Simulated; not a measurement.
Sb on the Si site (Sb_Si) in metastable alpha cristobalite (start: the Si site; 96-site cell, 2×2×2 shifted sampling). Method: PBE, PAW (plane waves to 420 eV). Total energies of the localised charge states, counted from that of charge +1, and their image corrections (point charge with alignment); the host's valence-band maximum lies at 0.895 eV on the cells' energy zero and its gap is 5.51 eV.

```
charge         moment (μB)  E − E(first) (eV)  correction (eV)
------  ------------------  -----------------  ---------------
+1      not spin-polarised              0.000            0.549
0                      1.0              3.192            0.000
−1      not spin-polarised              6.531            0.231
```

Derive the transition levels above the valence-band maximum and say which of them are thermodynamic.

A level is the Fermi energy at which two charges have equal formation energy: ε(q/q′) = [E(q′) + corr(q′) − E(q) − corr(q)] / (q − q′) − E_VBM.
ε(+1/0) = [(3.192 + 0.000) − (0.000 + 0.549)] / 1 − 0.895 = 1.75 eV
ε(0/−1) = [(6.531 + 0.231) − (3.192 + 0.000)] / 1 − 0.895 = 2.68 eV
Thermodynamic levels at least 0.1 eV inside the gap: (+1/0) at 1.75 eV; (0/−1) at 2.68 eV. They hold to tenths of an eV in this cell. Charges with a result: +1, 0, −1. Others weren't obtained, and one of them could lie lower, also by skipping a charge. Flagged in the runs: a doubtful potential alignment, a host whose relaxation on this sampling wasn't shown to rest, a strain field that reaches the edge of the cell.
